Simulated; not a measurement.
Consider this model of liquid or glassy (it is in mid-quench) C48. The frame is taken from the quench, at a set temperature of 3262 K (mean kinetic temperature of the ramp that ends there 3715 K), run with the CHGNet potential and a short-range wall. The volume is set by the preparation, not predicted. It is a model cell: composition and starting density were chosen by hand, and all elements were melted together. Levels lie close to the Fermi energy in this frame, and no moments were tried. The stretch lasted under a few ps.

```yaml
crystal:
  lattice:
    - [7.76598, 0.00000, 0.00000]
    - [0.00000, 7.76598, 0.00000]
    - [0.00000, 0.00000, 7.76598]
  atoms:
    - { symbol: C, position: [0.61291, 0.16014, 0.39019] }
    - { symbol: C, position: [0.81459, 0.49206, 0.96724] }
    - { symbol: C, position: [0.42068, 0.13262, 0.82458] }
    - { symbol: C, position: [0.61459, 0.35878, 0.13414] }
    - { symbol: C, position: [0.28518, 0.45397, 0.30450] }
    - { symbol: C, position: [0.54219, 0.90176, 0.58381] }
    - { symbol: C, position: [0.70129, 0.31846, 0.39168] }
    - { symbol: C, position: [0.59037, 0.47086, 0.62447] }
    - { symbol: C, position: [0.50839, 0.75347, 0.22826] }
    - { symbol: C, position: [0.27211, 0.49560, 0.13744] }
    - { symbol: C, position: [0.74452, 0.33131, 0.68140] }
    - { symbol: C, position: [0.49304, 0.80554, 0.43869] }
    - { symbol: C, position: [0.50309, 0.57036, 0.91706] }
    - { symbol: C, position: [0.30374, 0.40970, 0.47558] }
    - { symbol: C, position: [0.00314, 0.27967, 0.45170] }
    - { symbol: C, position: [0.80076, 0.86070, 0.97201] }
    - { symbol: C, position: [0.16864, 0.20571, 0.99798] }
    - { symbol: C, position: [0.21506, 0.68065, 0.18523] }
    - { symbol: C, position: [0.58995, 0.83316, 0.73385] }
    - { symbol: C, position: [0.59774, 0.65487, 0.34353] }
    - { symbol: C, position: [0.41060, 0.44005, 0.63109] }
    - { symbol: C, position: [0.57693, 0.64282, 0.78946] }
    - { symbol: C, position: [0.82132, 0.27479, 0.53560] }
    - { symbol: C, position: [0.29055, 0.46221, 0.75184] }
    - { symbol: C, position: [0.65969, 0.97384, 0.99546] }
    - { symbol: C, position: [0.87950, 0.35945, 0.84497] }
    - { symbol: C, position: [0.65122, 0.47887, 0.00467] }
    - { symbol: C, position: [0.05331, 0.68827, 0.13626] }
    - { symbol: C, position: [0.63467, 0.50291, 0.42378] }
    - { symbol: C, position: [0.35494, 0.81790, 0.20309] }
    - { symbol: C, position: [0.49711, 0.22012, 0.08556] }
    - { symbol: C, position: [0.12503, 0.36449, 0.54809] }
    - { symbol: C, position: [0.94895, 0.53746, 0.07532] }
    - { symbol: C, position: [0.56742, 0.99637, 0.84035] }
    - { symbol: C, position: [0.48421, 0.20881, 0.66577] }
    - { symbol: C, position: [0.76440, 0.72528, 0.84591] }
    - { symbol: C, position: [0.57125, 0.08398, 0.55246] }
    - { symbol: C, position: [0.01217, 0.02314, 0.20197] }
    - { symbol: C, position: [0.13637, 0.38171, 0.70983] }
    - { symbol: C, position: [0.32304, 0.99067, 0.19557] }
    - { symbol: C, position: [0.95605, 0.86610, 0.07811] }
    - { symbol: C, position: [0.05081, 0.29227, 0.85790] }
    - { symbol: C, position: [0.35306, 0.23674, 0.96466] }
    - { symbol: C, position: [0.93009, 0.22623, 0.25631] }
    - { symbol: C, position: [0.74308, 0.26250, 0.22270] }
    - { symbol: C, position: [0.35451, 0.45411, 0.94147] }
    - { symbol: C, position: [0.47475, 0.12410, 0.23616] }
    - { symbol: C, position: [0.16961, 0.08529, 0.15861] }
```

Level of theory: PBE-D3(BJ), scalar-relativistic without spin-orbit coupling (plane waves to 420 eV, PAW). Sampling: one k-point at (1/4, 1/4, 1/4); Fermi-Dirac width 0.1 eV; no spin polarisation. One k-point is coarse where levels lie close to the Fermi energy, as here: forces can move by some tenths of an eV/Å on a denser mesh.

What static pressure (without the ions' kinetic part) does the frame have on this sampling and cutoff?

1.47 GPa

Give the forces on the atoms.


```tsv
atom	Fx	Fy	Fz
C1	-6.04	-3.41	-3.73
C2	8.09	0.33	-1.98
C3	4.00	-0.17	-4.30
C4	-0.17	-2.58	-5.44
C5	1.99	-0.98	-0.65
C6	-0.03	-0.06	-7.06
C7	-0.06	4.61	2.17
C8	4.02	4.35	-0.58
C9	5.10	0.50	3.73
C10	0.79	1.69	1.13
C11	2.72	3.18	3.82
C12	3.87	-2.31	-2.12
C13	1.12	-6.55	9.38
C14	-3.42	0.47	-3.01
C15	-6.33	-1.42	-0.71
C16	1.37	-1.63	1.64
C17	-0.79	-0.05	0.66
C18	4.26	-0.31	-1.21
C19	-1.08	0.54	2.66
C20	-2.26	-0.62	2.74
C21	1.08	-3.39	-4.08
C22	5.85	5.77	-6.98
C23	3.33	1.58	-2.41
C24	-2.83	0.58	6.78
C25	-0.54	1.15	-2.56
C26	-3.85	0.00	-1.92
C27	-8.14	0.44	3.40
C28	-7.62	1.12	-4.28
C29	0.35	-1.54	2.55
C30	-7.62	-1.56	-1.18
C31	-1.17	1.89	4.22
C32	1.59	-2.17	-9.09
C33	2.37	2.87	1.90
C34	-1.98	-1.60	5.40
C35	-1.40	-3.14	1.98
C36	-1.01	0.73	-0.78
C37	-1.92	0.98	-0.32
C38	-5.40	0.54	-1.68
C39	0.12	-0.18	8.83
C40	2.24	4.24	1.28
C41	-0.16	0.08	3.40
C42	1.34	-0.82	1.64
C43	1.85	2.42	-1.04
C44	0.99	-3.58	-0.41
C45	5.57	0.16	3.03
C46	-1.88	0.35	-0.52
C47	-0.19	-3.39	0.12
C48	1.89	0.88	-4.39
```
(forces in eV/Å)
